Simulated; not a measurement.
Start from VO$_{2}$ in the rutile structure (space group P4_2/mnm, No. 136; a = 4.540 Å, c = 2.830 Å; ferromagnetic). Axes: x, y, z lie along a, b, c of the conventional cell.

All numbers come from r2SCAN/PAW, no spin-orbit coupling.

For the base:

The pressure comes out as 0.0 GPa. The band gap is zero.

Perturbation: biaxial strain +2.56 %, plane normal [001], relaxed out of plane (Cartesian); in-plane vectors clamped, the third vector and the atoms free.

Q: How does this affect the pressure and band gap?

A: The pressure (mean of the normal stresses, compression positive) goes from zero to -6.9 GPa; the band gap stays zero.

Other magnetic orders, which the real material may have, were not ruled out. Stability against distortions was not tested. No Hubbard U is applied, and correlation can decide whether such a compound is a metal.
